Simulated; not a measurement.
Base system: Bi2Se3 in the Bi2Te3 type structure (space group R-3m, No. 166; a = 4.144 Å, c = 28.448 Å (hexagonal axes)).

(Cell as relaxed with PBE-D3(BJ).)

Levels (PAW): PBE-D3(BJ) (420 eV, no SOC); PBEsol-D3(BJ) (420 eV, no spin-orbit coupling).

Each level relaxes its own structure.

```
base                 PBE-D3(BJ)  PBEsol-D3(BJ)
-------------------  ----------  -------------
volume per atom        28.21 Å³       26.61 Å³
lattice parameter a     4.144 Å        4.081 Å
band gap                0.16 eV           zero
```

It is then changed as follows: a free-standing slab of 2 layers (10 atoms, 5 a layer) is cut normal to the stacking axis, with 15 Å of vacuum and the in-plane cell relaxed.

```json
[
 {"quantity": "in-plane lattice parameter a", "PBE-D3(BJ)": "4.134 Å", "PBEsol-D3(BJ)": "…"},
 {"quantity": "excess energy per area of both faces (slab less bulk energy over the cell's area: twice a surface energy) (uncertain by up to 0.1 J/m²)", "PBE-D3(BJ)": "0.4 J/m²", "PBEsol-D3(BJ)": "…"},
 {"quantity": "thickness between the outermost nuclei", "PBE-D3(BJ)": "16.53 Å", "PBEsol-D3(BJ)": "…"}
]
```

Task: Given the PBE-D3(BJ) results, estimate those of PBEsol-D3(BJ).

Result: 
- in-plane lattice parameter a, PBEsol-D3(BJ): 4.068 Å
- excess energy per area of both faces (slab less bulk energy over the cell's area: twice a surface energy) (uncertain by up to 0.1 J/m²), PBEsol-D3(BJ): 0.7 J/m²
- thickness between the outermost nuclei, PBEsol-D3(BJ): 16.24 Å

PBE-D3(BJ)'s in-plane lattice parameter a lies 0.0654 Å above PBEsol-D3(BJ)'s; PBE-D3(BJ)'s excess energy per area of both faces lies 0.3 J/m² below PBEsol-D3(BJ)'s; PBE-D3(BJ)'s thickness between the outermost nuclei lies 0.29 Å above PBEsol-D3(BJ)'s. Neither level is exact; PBEsol-D3(BJ) is the comparison here, not a measurement.

The excess energy carries the mismatch between the slab's and the bulk's meshes. With Bi present, leaving out spin-orbit coupling can change the band edges. No phonon test of stability was made. The final runs are not spin-polarised. Gaps under 0.05 eV, about the width of the smearing, are given as zero. The zero or small gap of Bi2Se3 can change with the level of theory.
